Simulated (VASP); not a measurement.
Li2S: stress against strain

Li2S (antifluorite, Fm-3m, 15.066 Å³/atom and stress up to 0.02 GPa in the relaxed cell, cube axes along x, y and z) under an equal strain ε along x and y, with z held. PBEsol in VASP (plane waves, PAW), 600 eV, 10×10×10 Γ-centred mesh, Gaussian smearing 0.05 eV; ions are relaxed, or left where forces stay under 0.02 eV/Å, within the symmetry of each cell. Stress is positive for a compressed cell.

Here s stands for strain and y for stress xx.

| strain (%) | stress xx (GPa) |
|---|---|
| -1.50 | 1.68 |
| -1.00 | 1.09 |
| -0.50 | 0.53 |
| 0.00 | -0.02 |
| 0.50 | -0.54 |
| 1.00 | -1.04 |
| 1.50 | -1.53 |
| 3.00 | ? |

Task: Fit y against s with a straight line, and predict the withheld value at s = 3.00.

Result: Means: s 0, y 0.024. About the means, the sum of products is -7.4800 and the sum of squares of s is 7.0000; the slope is their ratio. Least squares gives y = 0.024 - 1.0686·s. Residuals (row less fit): 0.053, -0.003, -0.028, -0.044, -0.030, 0.005, 0.049; standard error 0.042 (degrees of freedom: 5). The slope gives the elastic constants C11 + C12 = 107 ± 2 GPa (± standard error of the fit, which holds the terms cut off). At the withheld row, y = 0.024 - 1.0686 × 3.0 = -3.182 GPa. The calculation gives -2.87 GPa, 0.312 GPa above the prediction (6.9 % of the range of y, with the withheld value included). The row lies outside the fitted rows, so this is an extrapolation. From the scatter of the fitted rows alone, a prediction at this place has a standard error of 0.066 GPa, so the miss is 4.7 times that.

A polynomial of degree 2 through the 12 other runs of the series gives -2.85 there, so most of the miss is curvature that the fit leaves out. Rows are the converged runs of the series near zero and its far end, less any whose ions stayed unrelaxed beside relaxed ones; series whose fitted rows scatter by over a few per cent of the range, as at a crossing or softening among them, aren't shown in this form. Most that stay on the fit to the last digits aren't either.
